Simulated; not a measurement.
Starting structure for a constructed model of the (0001) surface of hcp Ti, a pseudomorphic layer of Zn in the host's stacking (bottom of the slab: a bare face, its two planes held).

```
CELL_PARAMETERS angstrom
      2.93864     0.00000     0.00000
     -1.46932     2.54493     0.00000
      0.00000     0.00000    30.50000
ATOMIC_POSITIONS crystal
  Ti 0.66667 0.33333 0.27000
  Ti 0.33333 0.66667 0.34626
  Ti 0.66667 0.33333 0.42251
  Ti 0.33333 0.66667 0.49877
  Ti 0.66667 0.33333 0.57502
  Ti 0.33333 0.66667 0.65127
  Zn 0.66667 0.33333 0.73000
```

These are PBE (plane waves to 420 eV, PAW) values and carry that method's errors.

Slab: 7 atoms, 14.0 Å thick at the start; k 15x15x1, smearing 0.1 eV, dipole-corrected; 2 atoms held, the rest relaxed; symmetry of the start imposed; no spin, no spin-orbit, no U. Held atoms (counted from 1): 1, 2.

Question: Which atoms move most when this structure relaxes, how far, and what energy is gained?

Answer: the energy falls by 0.036 eV. It is one candidate, not shown to be the stable structure of the face. Moves over a fifth of the largest (Å, atoms counted from 1):

| atom | Δx | Δy | Δz |
|---|---|---|---|
| Zn7 | 0.00 | 0.00 | -0.16 |
| Ti5 | 0.00 | 0.00 | 0.05 |

Path of the relaxation:

```
step  E − E_final (eV)  largest force component (eV/Å)
----  ----------------  ------------------------------
1                0.036                           0.317
2                0.008                           0.222
3                0.000                           0.032
4                0.000                           0.004
```
